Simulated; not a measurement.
The starting structures come from a database of crystals and need not be the phases stable at ambient conditions.

Consider the following.

```
CELL_PARAMETERS angstrom
      4.57074     0.00000     0.00000
      0.00000     4.57074     0.00000
      2.28537     2.28537     3.23200
ATOMIC_POSITIONS crystal
  Mg 0.00000 0.00000 0.00000
  Te 0.25000 0.75000 0.50000
```

Space group of this cell: F-43m, zinc blende. The cell is taken as given.

All values below come from PBEsol (plane waves, PAW).

The current runs along the normal of the first two printed vectors; no spin-orbit coupling. Scaled by the factor s: all lengths (ions clamped). Meshes 10×10×10 and 8×8 across the current in all rows.

```json
[
 {"s": "0.98", "mean pressure (GPa)": "2.0", "band gap (eV)": "2.56"},
 {"s": "1.00", "mean pressure (GPa)": "-0.4", "band gap (eV)": "2.30"},
 {"s": "1.02", "mean pressure (GPa)": "-2.2", "band gap (eV)": "?"}
]
```

Q: Take the slope of the band gap against ln s from the two given rows, extrapolate to s = 1.02, and say what the run there gives.

A: Slope = (2.56 − 2.30) / ln 0.98 = -12.9 eV. The line gives 2.30 + (-12.9) × ln 1.02 = 2.05 eV. The run gives 2.05 eV, as the line does.
